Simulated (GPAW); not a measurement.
A self-consistent single point of PtAl2 (P1, 3 atoms in the cell) with GPAW.

Level of theory: PBE, GPAW PAW datasets PBE (gpaw-data 1.0.1) (plane waves; GPAW).

The change in words: atoms moved at random. Reference geometry:
```
CELL_PARAMETERS angstrom
      0.00000     2.94407     2.94407
      2.94407     0.00000     2.94407
      2.94407     2.94407     0.00000
ATOMIC_POSITIONS crystal
  Al 0.25000 0.25000 0.25000
  Al 0.75000 0.75000 0.75000
  Pt 0.00000 0.00000 0.00000
```

Reference input (self-consistent single point, DFT PBE, plane waves, GPAW PAW datasets PBE (gpaw-data 1.0.1)): mode = pw; ecut = 550 eV; xc = PBE; kpts = 8 8 8; mesh shift (steps) = 0 0 0; occupations.name = fermi-dirac; occupations.width = 0.136 eV; nbands = -7; convergence.density = 1e-05 e/electron; symmetry.symmorphic = false; symmetry.tolerance = 0.0005; maxiter = 120. This run's input differs from it in these lines:

```diff
@@ -8,5 +8,5 @@
                     [2.944066, 2.944066, 0.000000]],
-              scaled_positions=[[0.250000, 0.250000, 0.250000],
-                                [0.750000, 0.750000, 0.750000],
-                                [0.000000, 0.000000, 0.000000]],
+              scaled_positions=[[0.254198, 0.252665, 0.254081],
+                                [0.751564, 0.734826, 0.753707],
+                                [-0.005762, 0.012508, -0.007789]],
               pbc=True)
```

The program printed (abridged):

```
     iter     time        total  log10-change:
                         energy   eigst   dens
iter:   1 --:--:--   -17.155124
iter:   2 --:--:--   -17.000369   -1.18  -1.16
iter:   3 --:--:--   -16.491885   -1.21  -1.17
iter:   4 --:--:--   -16.532556   -2.07  -1.35
iter:   5 --:--:--   -16.414014   -2.45  -1.33
iter:   6 --:--:--   -16.491187   -1.87  -2.11
iter:   7 --:--:--   -16.469230   -3.89  -1.93
iter:   8 --:--:--   -16.412006   -2.27  -1.97
iter:   9 --:--:--   -16.411924   -3.41  -2.69
iter:  10 --:--:--   -16.412894c  -3.98  -2.90
iter:  11 --:--:--   -16.411891c  -3.81  -2.76
iter:  12 --:--:--   -16.412024c  -5.04  -3.09
iter:  13 --:--:--   -16.411968c  -4.74  -3.23
iter:  14 --:--:--   -16.411972c  -6.04  -3.48
iter:  15 --:--:--   -16.411975c  -6.56  -3.50
iter:  16 --:--:--   -16.411955c  -6.04  -3.51
iter:  17 --:--:--   -16.411961c  -6.34  -3.95
iter:  18 --:--:--   -16.411965c  -7.03  -4.18
iter:  19 --:--:--   -16.411964c  -8.66c -4.24
iter:  20 --:--:--   -16.411961c  -6.95  -4.28
iter:  21 --:--:--   -16.411962c  -8.46c -4.91
iter:  22 --:--:--   -16.411962c  -9.55c -5.23c
Converged after 22 iterations.

Dipole moment: (-0.320776, 0.943619, -0.461784) |e|*Ang

Energy contributions relative to reference atoms: (reference = -513582.209297)

Kinetic:         +5.364675
Potential:       -4.714082
External:        +0.000000
XC:             -16.608238
Entropy (-ST):   -0.078465
Local:           -0.415085
SIC:             +0.000000
--------------------------
Free energy:    -16.451195
Extrapolated:   -16.411962

Showing only first 2 kpts
 Kpt  Band  Eigenvalues  Occupancy
  0     9     10.78563    0.00000
  0    10     11.51394    0.00000
  0    11     11.57929    0.00000
  0    12     11.65601    0.00000

  1     9      9.41588    0.00001
  1    10     10.90839    0.00000
  1    11     11.11603    0.00000
  1    12     11.18099    0.00000

Fermi level: 7.77224

No gap
No difference between direct/indirect transitions
Energy (eV): -16.411962

Forces in eV/Ang:
  0 Al   -0.14262   -0.31692   -0.12409
  1 Al    0.40357   -0.30438    0.46421
  2 Pt   -0.26089    0.62118   -0.34004

Stress tensor:
    -0.031900     0.011281     0.000650
     0.011281    -0.030653     0.010489
     0.000650     0.010489    -0.031886
Stress (GPa, Voigt): [-5.111  -4.9112 -5.1087  1.6805  0.1042  1.8075]
```

The run converged in 22 iterations. GPAW prints stress with tension positive. Against the reference run the free energy rises by 13.6 meV/atom, the pressure goes from 4.61 to 5.04 GPa and the largest force goes from 0.000 to 0.755 eV/Å.

The starting cell has typed, rounded lattice constants, without a prior relaxation at this level. Its lattice was rescaled by a random factor within 2.5 % of one. For this run, on top of that: atoms moved at random. Spin polarisation is off. With a pressure of about 5 GPa the cell is away from its equilibrium volume at this level.

Cost on one core of a shared machine: roughly 2 min.
